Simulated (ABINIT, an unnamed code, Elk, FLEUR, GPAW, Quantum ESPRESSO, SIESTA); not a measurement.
# C (Fd-3m, 2 atoms in the cell) computed with different codes at matched settings

Self-consistent single point.

```xyz
2
Lattice="0.0000 1.7943 1.7943 1.7943 0.0000 1.7943 1.7943 1.7943 0.0000" Properties=species:S:1:pos:R:3 pbc="T T T"
C      1.7943     1.7943     1.7943
C      2.6914     2.6914     2.6914
```

Shared settings, as the unnamed code writes them: kpoints.mp_grid.grid = 6 6 6; scf.occupations.method = fixed. Potentials and cutoffs stand in the table.

```csv
code,model,gap on the mesh (eV),cutoff
SIESTA,"GGA PBE, numerical atomic orbitals DZP, PseudoDojo PBE standard norm-conserving potentials (rewritten from UPF to PSML)",4.220,grid 400 Ry
FLEUR,"PBE, all-electron FLAPW (FLEUR), scalar-relativistic valence",3.996,Kmax 4 1/bohr
GPAW,"PBE, GPAW PAW datasets PBE (gpaw-data 1.0.1)",4.114,900 eV
Quantum ESPRESSO,"PBE, SSSP 1.1.2 efficiency (PBE) pseudopotentials",4.126,45 Ry
Elk,"PBE, all-electron FP-LAPW, Elk's shipped species files, APW+lo basis with extra local orbitals",4.126,rgkmax 7.5
ABINIT,"PBE, norm-conserving pseudopotentials (PseudoDojo nc-sr-05 PBE standard)",4.162,41 Ha
unnamed code,"PBE, default PAW files",4.117,420 eV
```

Gaps are read on the mesh.

The spread over the programs that give each value: gap on the mesh within 0.224 eV.

SIESTA uses small atom-centred bases, whose incompleteness enters pressures, forces and empty levels differently from a plane-wave cutoff. FLEUR and Elk treat all electrons, but the bases taken here (sphere radii, linearisation, local orbitals, empty states) were not tested for convergence, so the values are no reference for the others. FLEUR ran with its input generator's light "fast" profile (lmax 4 in the spheres), so its lower gap may come from that basis. In the pressure, SIESTA (by 7.14) and the unnamed code (by 1.21) lie more than 1 GPa from the median of the plane-wave programs. In the gap, FLEUR (by 0.125) lies more than 0.12 eV from the median of the plane-wave programs.

On the base mesh (13 13 13) the same programs gave: the unnamed code pressure -7.02 GPa, gap on the mesh 4.109 eV; Quantum ESPRESSO pressure -5.72 GPa, gap on the mesh 4.119 eV; ABINIT pressure -5.83 GPa, gap on the mesh 4.158 eV; GPAW gap on the mesh 4.106 eV; Elk gap on the mesh 4.117 eV; FLEUR gap on the mesh 3.974 eV; SIESTA pressure 1.31 GPa, gap on the mesh 4.221 eV.

The starting cell comes from a database of computed structures (which also holds hypothetical and non-ambient phases and stackings), without a prior relaxation at this level. Its lattice was rescaled by a random factor within 2.5 % of one.

Left out of this page: CP2K (on another mesh).

Keys are those of the unnamed code.
